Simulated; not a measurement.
Start from BN (space group P6_3/mmc, No. 194; a = 2.5064 Å, c = 6.6147 Å; layered, stacked along the Cartesian z axis). Axes: x lies along a and z along c of the hexagonal cell.

All numbers come from DFT with PBE-D3(BJ), PAW potentials and a 420 eV plane-wave cutoff, without spin-orbit coupling.

Strains are applied to the cell and any free atomic positions relax; under biaxial strain the out-of-plane vector relaxes too.

One change was made to it. Results:

The pressure (mean of the normal stresses, compression positive) goes from zero to -11.84 GPa; the gap stays indirect, from a valence-band maximum near K to a conduction-band minimum at M; the smallest direct gap drops by 0.14 eV to 4.50 eV; the band gap shrinks by 0.095 eV, from 4.24 eV to 4.15 eV.

Task: Name the change that was made.
A. biaxial strain +1.20 %, plane normal [001], relaxed out of plane
B. biaxial strain +3.00 %, plane normal [001], relaxed out of plane
C. biaxial strain +2.40 %, plane normal [001], relaxed out of plane
D. biaxial strain +0.60 %, plane normal [001], relaxed out of plane
E. biaxial strain +1.80 %, plane normal [001], relaxed out of plane

Result: E, biaxial strain +1.80 %, plane normal [001], relaxed out of plane. For comparison, the pressure in the other runs: biaxial strain +1.20 %, plane normal [001], relaxed out of plane gives -8.13 GPa; biaxial strain +3.00 %, plane normal [001], relaxed out of plane gives -18.60 GPa; biaxial strain +2.40 %, plane normal [001], relaxed out of plane gives -15.32 GPa; biaxial strain +0.60 %, plane normal [001], relaxed out of plane gives -4.19 GPa.

Whether these cells are dynamically stable was not tested.
